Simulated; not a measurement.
Input and output of a dielectric-response calculation for SrHfO₃ (Pm-3m, 5 atoms in the cell).

Method: LDA (PW92), default PAW files made with PBE (plane waves).

```yaml
crystal:
  lattice:
    - [4.12050, 0.00000, 0.00000]
    - [0.00000, 4.12050, 0.00000]
    - [0.00000, 0.00000, 4.12050]
  atoms:
    - { symbol: Sr, position: [0.50000, 0.50000, 0.50000] }
    - { symbol: Hf, position: [0.00000, 0.00000, 0.00000] }
    - { symbol: O, position: [0.00000, 0.50000, 0.00000] }
    - { symbol: O, position: [0.50000, 0.00000, 0.00000] }
    - { symbol: O, position: [0.00000, 0.00000, 0.50000] }
```

Reference input (self-consistent single point, DFT, LDA (PW92), plane waves, default PAW files made with PBE): basis.ecutwfc = 420 eV; kpoints.mp_grid.grid = 6 6 6; hamiltonian.xc = lda; hamiltonian.pseudopotentials = {kind: paw} (the program's default PAW files); scf.occupations.method = fermi_dirac; scf.occupations.width = 0.02 eV. This run's input differs from it in these lines:

Input:
```diff
@@ -20,7 +20,4 @@
 scf:
-  occupations: { method: fermi_dirac, width: 0.02 }
-output:
-  forces: true
-  eigenvalues: true
-  stress: true
+  occupations: { method: fixed }
+dielectric: {}
```

Log, with long lists cut:

```
SCF iter   1: F=—  HF=-20596.517578 eV  |F-HF|=—  |Δ(HF+E_count)|=         —  Δρ=1.84e-2  dr2=2.20e-1  ethr=1.77e-3  ⟨swp⟩=5.2  Hψ=4881  notcnv=0  defer=108
all-band conjugate gradients solve this SCF's bands
preconditioner: auto → Resta (q_TF=auto, 2.613 Å⁻¹)
SCF iter   2: F=—  HF=-20596.466315 eV  |F-HF|=—  |Δ(HF+E_count)|=   5.13e-2  Δρ=5.33e-3  dr2=6.67e-3  ethr=4.08e-4  ⟨swp⟩=2.1  Hψ=2310  notcnv=0  defer=141
   [... lines left out ...]
SCF iter   7: F=—  HF=-20596.463975 eV  |F-HF|=—  |Δ(HF+E_count)|=   5.05e-6  Δρ=8.42e-6  dr2=9.60e-8  ethr=3.07e-9  ⟨swp⟩=2.0  Hψ=2318  notcnv=0  defer=82
SCF iter   8: F=—  HF=-20596.463975 eV  |F-HF|=—  |Δ(HF+E_count)|=   2.80e-8  Δρ=2.30e-6  dr2=5.49e-9  ethr=1.78e-10  ⟨swp⟩=2.0  Hψ=1987  notcnv=0  defer=82
SCF iter   9: F=—  HF=-20596.463975 eV  |F-HF|=—  |Δ(HF+E_count)|=   1.09e-9  Δρ=6.92e-7  dr2=5.64e-10  ethr=1.02e-11  ⟨swp⟩=2.0  Hψ=1550  notcnv=0  defer=82
SCF iter  10: F=-20596.463975 eV  HF=-20596.463975 eV  |F-HF|=7.28e-12  |Δ(HF+E_count)|=  2.40e-10  Δρ=9.59e-8  dr2=3.81e-12  ethr=1.00e-12  ⟨swp⟩=11.6  Hψ=5677  notcnv=0
SCF 1 converged in 10 iterations: F = -20596.463975 eV  dr2 = 3.81e-12
DFPT response loops at Γ: preconditioner auto → none (the input reference at scf.mixing.eps_inf says where Resta's filter doesn't serve); β = 0.50 …
── the response to a field inside a basis, on 6×6×6 k-points: an SCF that follows is theirs, and a resumed run solves both again ──
Crystal: 5 atoms, lattice volume = 69.960 Å³
Bands: 28, of which v1, the nominal top of the filled ones, is band 27 counted from 1 (26 counted from 0)
k-points: 10 of 216
Initial density: handed on by an earlier stage of this run
Initial wavefunctions: pseudopotential atomic-orbital guess (no wavefunctions were taken with the density)
Eigensolver: Dense (10 Hₖ)
   [... lines left out ...]
Free energy (F): -20596.463975 eV
Fermi energy:    10.516162 eV
   [... lines left out ...]
        -0.00000    0.00000   -1.86087
    site 4:
        -1.86087    0.00000    0.00000
        -0.00000   -1.86087    0.00000
        -0.00000    0.00000   -4.63650
  Z* charge neutrality: 9.908e-3 e pre-enforcement
  solved inside a basis spanned on kpoints, on 6×6×6 k-points, its susceptibility summed on 10×10×10: ε∞ is read to err by 1.3e-2, Z* by 3.0e-2 e (field_mesh …
```

The run took 15 iterations in all, over two self-consistent solutions (10 in the first). 

Summary of the result:
```
Item                                                                                                                           Result
----------------------------------------------------------------------------------------  -------------------------------------------
Free energy E − TS (on the zero of these files)                                                                        -20596.4640 eV
Top of the valence band (on the code's own zero)                                                                             10.52 eV
Gap on the k-point mesh                                                                                                       3.63 eV
ε∞ at this k-point mesh, which may be far from converged in small-gap cells (xx, yy, zz)                             4.48, 4.48, 4.48
Born charges at this mesh (mean of the diagonal, e)                                       Sr 2.58, Hf 5.78, O -2.79, O -2.79, O -2.79
```

The starting cell comes from a database of computed structures (which also holds hypothetical and non-ambient phases and stackings), without a prior relaxation at this level. Its lattice was rescaled by up to half a per cent. Spin-orbit coupling is off.

Cost on one core of a shared machine: roughly 60 s.
